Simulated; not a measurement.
This concerns the energy of the reaction between neutral defects in SiC (4H, P6₃mc). Reaction: cell B + Si (diamond) → cell A + C (graphite). Negative: the products are lower in energy.

Cell A: a supercell of 72 sites of SiC (4H, P6₃mc) with one empty Si site amid 4 C; one empty C site amid 4 Si; Si off the lattice sites (3 C at 1.88 Å and 1 Mo at 2.19 Å and 3 Si at 2.33 Å); Mo off the lattice sites (4 Si at 2.19–2.38 Å and 3 C at 2.47 Å); the closest two of these centres are 0.8 Å apart, the farthest 3.0 Å; spin state with PBE: run without spin, k-point mesh 3×3×2.
```xyz
72
Lattice="9.2168 0.0000 0.0000 -4.6084 7.9820 0.0000 0.0000 0.0000 10.0577" Properties=species:S:1:pos:R:3 pbc="T T T"
Si     1.5405     0.8757     9.3907
Si    -0.0149     1.7652     4.3699
Si    -0.0046     0.0027     6.8811
Si     0.0047    -0.0027     1.8455
C      1.5262     0.8512     7.5061
C     -0.0279     1.7577     2.4862
C     -0.0006     0.0003     5.0000
C      0.0027    -0.0015    -0.0304
Si    -0.0075     3.5569     9.3907
Si    -1.5361     4.4359     4.3786
Si    -1.5361     2.6554     6.8811
Si    -1.5361     2.6661     1.8455
C     -0.0359     3.5568     7.5061
C     -1.5361     4.4325     2.4856
C     -1.5361     2.6600     5.0000
C     -1.5361     2.6637    -0.0304
Si    -1.5361     6.2082     9.4082
Si    -3.0710     7.0943     4.3786
Si    -3.0621     5.3272     6.8978
Si    -3.0633     5.3265     1.8640
C     -1.5361     6.2082     7.5266
C     -3.0739     7.0961     2.4856
C     -3.0645     5.3258     5.0183
C     -3.0724     5.3212    -0.0211
Si     4.6041     0.8757     9.3907
Si     3.0723     1.7592     4.4003
Si     3.0723    -0.0118     6.8978
Si     3.0723    -0.0104     1.8640
C      4.6183     0.8512     7.5061
C      3.0723     1.7374     2.5226
C      3.0723    -0.0090     5.0183
C      3.0723     0.0001    -0.0211
Si     3.0723     3.5475    10.5336
Si     1.5235     4.4417     4.4003
Si     1.4751     2.6254     6.8494
Si     1.5080     2.6444     1.9486
Mo     3.0723     3.5475     8.3477
C      1.5046     4.4526     2.5226
C      1.5223     2.6527     4.9765
C      1.5022     2.6411    -0.0376
Si     1.5243     6.2100     9.3907
Si    -0.0013     7.0943     4.3786
Si    -0.0102     5.3272     6.8978
Si    -0.0090     5.3265     1.8640
C      1.5101     6.2346     7.5061
C      0.0017     7.0961     2.4856
C     -0.0078     5.3258     5.0183
C      0.0001     5.3212    -0.0211
Si     7.6806     0.8869     9.3986
Si     6.1594     1.7652     4.3699
Si     6.1491     0.0027     6.8811
Si     6.1398    -0.0027     1.8455
C      7.6806     0.8869     7.5066
C      6.1724     1.7577     2.4862
C      6.1451     0.0003     5.0000
C      6.1419    -0.0015    -0.0304
Si     6.1520     3.5569     9.3907
Si     4.6210     4.4417     4.4003
Si     4.6694     2.6254     6.8494
Si     4.6365     2.6444     1.9486
C      6.1804     3.5568     7.5061
C      4.6399     4.4526     2.5226
C      4.6222     2.6527     4.9765
C      4.6423     2.6411    -0.0376
Si     4.6202     6.2100     9.3907
Si     3.0723     7.1123     4.3699
Si     3.0723     5.3917     6.8494
Si     3.0723     5.3538     1.9486
C      4.6344     6.2346     7.5061
C      3.0723     7.1273     2.4862
C      3.0723     5.3373     4.9765
C      3.0723     5.3605    -0.0376
```

Cell B: a supercell of 72 sites of SiC (4H, P6₃mc) with Mo on a Si site (4 C at 2.02 Å); spin state with PBE: net moment 2.0 μB a cell, k-point mesh 3×3×2.
```yaml
crystal:
  lattice:
    - [9.21678, 0.00000, 0.00000]
    - [-4.60839, 7.98196, 0.00000]
    - [0.00000, 0.00000, 10.05768]
  atoms:
    - { symbol: Si, position: [0.22151, 0.10969, 0.93797] }
    - { symbol: Si, position: [0.10902, 0.22002, 0.43785] }
    - { symbol: Si, position: [0.00012, 0.99988, 0.68807] }
    - { symbol: Si, position: [0.00001, 0.99999, 0.18823] }
    - { symbol: C, position: [0.22126, 0.10918, 0.75116] }
    - { symbol: C, position: [0.11120, 0.22215, 0.24986] }
    - { symbol: C, position: [0.00011, 0.99989, 0.50074] }
    - { symbol: C, position: [0.99993, 0.00007, 0.00111] }
    - { symbol: Si, position: [0.22182, 0.44424, 0.93787] }
    - { symbol: Si, position: [0.10902, 0.55566, 0.43785] }
    - { symbol: Si, position: [0.00004, 0.33335, 0.68783] }
    - { symbol: Si, position: [0.00007, 0.33337, 0.18802] }
    - { symbol: C, position: [0.22190, 0.44428, 0.75008] }
    - { symbol: C, position: [0.11120, 0.55572, 0.24986] }
    - { symbol: C, position: [0.99991, 0.33329, 0.50026] }
    - { symbol: C, position: [0.99988, 0.33327, 0.00067] }
    - { symbol: Si, position: [0.22151, 0.77849, 0.93797] }
    - { symbol: Si, position: [0.11111, 0.88889, 0.43800] }
    - { symbol: Si, position: [0.00012, 0.66690, 0.68807] }
    - { symbol: Si, position: [0.00001, 0.66669, 0.18823] }
    - { symbol: C, position: [0.22126, 0.77874, 0.75116] }
    - { symbol: C, position: [0.11111, 0.88889, 0.25004] }
    - { symbol: C, position: [0.00011, 0.66688, 0.50074] }
    - { symbol: C, position: [0.99993, 0.66652, 0.00111] }
    - { symbol: Si, position: [0.55545, 0.11106, 0.93800] }
    - { symbol: Si, position: [0.44434, 0.22002, 0.43785] }
    - { symbol: Si, position: [0.33310, 0.99988, 0.68807] }
    - { symbol: Si, position: [0.33331, 0.99999, 0.18823] }
    - { symbol: C, position: [0.55548, 0.11107, 0.74980] }
    - { symbol: C, position: [0.44428, 0.22215, 0.24986] }
    - { symbol: C, position: [0.33312, 0.99989, 0.50074] }
    - { symbol: C, position: [0.33348, 0.00007, 0.00111] }
    - { symbol: Si, position: [0.55576, 0.44424, 0.93787] }
    - { symbol: Mo, position: [0.44444, 0.55556, 0.43523] }
    - { symbol: Si, position: [0.33235, 0.33136, 0.69085] }
    - { symbol: Si, position: [0.33236, 0.33138, 0.18520] }
    - { symbol: C, position: [0.55572, 0.44428, 0.75008] }
    - { symbol: C, position: [0.44444, 0.55556, 0.23410] }
    - { symbol: C, position: [0.32615, 0.31896, 0.50529] }
    - { symbol: C, position: [0.33249, 0.33165, 0.99831] }
    - { symbol: Si, position: [0.55576, 0.77818, 0.93787] }
    - { symbol: Si, position: [0.44434, 0.89098, 0.43785] }
    - { symbol: Si, position: [0.33235, 0.66765, 0.69085] }
    - { symbol: Si, position: [0.33236, 0.66764, 0.18520] }
    - { symbol: C, position: [0.55572, 0.77810, 0.75008] }
    - { symbol: C, position: [0.44428, 0.88880, 0.24986] }
    - { symbol: C, position: [0.32615, 0.67385, 0.50529] }
    - { symbol: C, position: [0.33249, 0.66751, 0.99831] }
    - { symbol: Si, position: [0.88894, 0.11106, 0.93800] }
    - { symbol: Si, position: [0.77778, 0.22222, 0.43781] }
    - { symbol: Si, position: [0.66665, 0.99996, 0.68783] }
    - { symbol: Si, position: [0.66663, 0.99993, 0.18802] }
    - { symbol: C, position: [0.88893, 0.11107, 0.74980] }
    - { symbol: C, position: [0.77778, 0.22222, 0.24992] }
    - { symbol: C, position: [0.66671, 0.00009, 0.50026] }
    - { symbol: C, position: [0.66673, 0.00012, 0.00067] }
    - { symbol: Si, position: [0.88894, 0.44455, 0.93800] }
    - { symbol: Si, position: [0.77998, 0.55566, 0.43785] }
    - { symbol: Si, position: [0.66665, 0.33335, 0.68783] }
    - { symbol: Si, position: [0.66663, 0.33337, 0.18802] }
    - { symbol: C, position: [0.88893, 0.44452, 0.74980] }
    - { symbol: C, position: [0.77785, 0.55572, 0.24986] }
    - { symbol: C, position: [0.66671, 0.33329, 0.50026] }
    - { symbol: C, position: [0.66673, 0.33327, 0.00067] }
    - { symbol: Si, position: [0.89031, 0.77849, 0.93797] }
    - { symbol: Si, position: [0.77998, 0.89098, 0.43785] }
    - { symbol: Si, position: [0.66864, 0.66765, 0.69085] }
    - { symbol: Si, position: [0.66862, 0.66764, 0.18520] }
    - { symbol: C, position: [0.89082, 0.77874, 0.75116] }
    - { symbol: C, position: [0.77785, 0.88880, 0.24986] }
    - { symbol: C, position: [0.68104, 0.67385, 0.50529] }
    - { symbol: C, position: [0.66835, 0.66751, 0.99831] }
```

Reference: C (graphite, P6₃/mmc), 4 atoms in the cell, k-point mesh 18×18×6 on the run's own vectors. Conventional cell: a = b = 2.4650 Å, c = 6.7419 Å, α = β = 90.00°, γ = 120.00°.

Reference: Si (diamond, Fd-3m), 2 atoms in the cell, k-point mesh 10×10×10 on the run's own vectors. Conventional cell: a = 5.421 Å, b = 5.421 Å, c = 5.421 Å, α = 90.00°, β = 90.00°, γ = 90.00°.

Computed with an electronic-structure code (plane waves, PAW), the program's default PAW set, cutoff 420 eV, 500 eV for r2SCAN. The structures are at rest with PBE+D3(BJ), within the held lattices; other levels are single points on them. HSE06 runs on coarser k-point meshes, mended by the PBE difference between the two meshes. Some cells are metallic or hold partly filled levels, where a hybrid on a coarse mesh is less sure. Neutral cells; Fermi-Dirac smearing of at most 0.05 eV in the solids, energies taken to zero width. The lattices are those relaxed with PBE+D3(BJ), so at other levels the solids can be strained, which adds to the spread. Larger cells are relaxed from a start prepared with the learned potential CHGNet, on a coarser mesh till forces fall under 0.03 eV/Å, which some starts already meet. A dispersion term (D3(BJ), or D4 for r2SCAN) was computed beside these levels and is taken off wherever the name lacks it. The PAW files were made for PBE and serve at the other functionals too. Space groups of crystals are read within 0.01 Å. No zero-point or thermal terms. The structures are the rest points that the relaxations reached, not proven lowest. No search over spin orders was made beyond those shown. Values are for these cell sizes. The state moves with the level: A is free of partly filled levels with HSE06 but metallic or partly filled with PBE.

### Question
Predict the value from PBE+D3(BJ).

### Answer
5.24 eV, for cell B + Si (diamond) → cell A + C (graphite).

### Question
List the value at the remaining levels and say how far they part.

### Answer
```csv
Functional,value (eV),less PBE+D3(BJ)
PBE,5.58,0.34
r2SCAN,6.45,1.21
HSE06,6.41,1.17
```

The levels shown span 1.21 eV, from PBE+D3(BJ) (5.24) to r2SCAN (6.45).

The program is a code for electronic structure.
